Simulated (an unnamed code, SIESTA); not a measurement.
A SIESTA input for a self-consistent single point of CsPbCl3 (P1, 5 atoms in the cell) (DFT, GGA PBE, numerical atomic orbitals DZP, PseudoDojo PBE standard norm-conserving potentials (rewritten from UPF to PSML)):

```
# files in the folder: Cs.psml Pb.psml Cl.psml (PseudoDojo PBE standard)
SystemName  CsPbCl3
SystemLabel cspbcl3

NumberOfAtoms                5
NumberOfSpecies              3
%block ChemicalSpeciesLabel
  1 55 Cs
  2 82 Pb
  3 17 Cl
%endblock ChemicalSpeciesLabel
LatticeConstant              1.0 Ang
%block LatticeVectors
     5.710980000    0.000000000    0.000000000
     0.000000000    5.710980000    0.000000000
     0.000000000    0.000000000    5.710980000
%endblock LatticeVectors
AtomicCoordinatesFormat      Ang
%block AtomicCoordinatesAndAtomicSpecies
    -0.048092163    0.016219183    0.061547231  1
     2.876489273    2.856912034    2.851772152  2
     2.892125937   -0.043426292    2.834222310  3
    -0.036858665    2.905798023    2.875843933  3
     2.882805617    2.830967052   -0.056909916  3
%endblock AtomicCoordinatesAndAtomicSpecies

XC.functional                GGA
XC.authors                   PBE
PAO.BasisSize                DZP
PAO.EnergyShift              0.01 Ry
MeshCutoff                   350 Ry
%block kgrid.MonkhorstPack
    5   0   0  0.0
    0   5   0  0.0
    0   0   5  0.0
%endblock kgrid.MonkhorstPack
OccupationFunction           FD
ElectronicTemperature        20.0 meV

MaxSCFIterations             150
SCF.Mixer.Method             Pulay
SCF.Mixer.Weight             0.1
SCF.Mixer.History            8
SCF.DM.Tolerance             1.0E-04
Diag.ParallelOverK           true
WriteForces                  true
```

Task: Write the same calculation as an input for the unnamed code.

Result: One input that does it (others would too):

Unnamed-code input:
```yaml
crystal:
  lattice:
    - [5.710980, 0.000000, 0.000000]
    - [0.000000, 5.710980, 0.000000]
    - [0.000000, 0.000000, 5.710980]
  atoms:
    - { symbol: Cs, position: [-0.008421, 0.002840, 0.010777] }
    - { symbol: Pb, position: [0.503677, 0.500249, 0.499349] }
    - { symbol: Cl, position: [0.506415, -0.007604, 0.496276] }
    - { symbol: Cl, position: [-0.006454, 0.508809, 0.503564] }
    - { symbol: Cl, position: [0.504783, 0.495706, -0.009965] }
basis:
  ecutwfc: 420.0
kpoints:
  mp_grid:
    grid: [5, 5, 5]
hamiltonian:
  xc: pbe
  pseudopotentials:
    kind: paw
scf:
  occupations:
    method: fermi_dirac
    width: 0.02
output:
  forces: true
  eigenvalues: true
  stress: true
```

Basis, cutoffs, solver keys and any potentials are the target program's own. This input uses DFT, PBE, plane waves, default PAW files.

The starting cell has typed, rounded lattice constants, without a prior relaxation at this level. Its lattice was rescaled by a random factor within 2.5 % of one. For this run, on top of that: atoms moved at random.
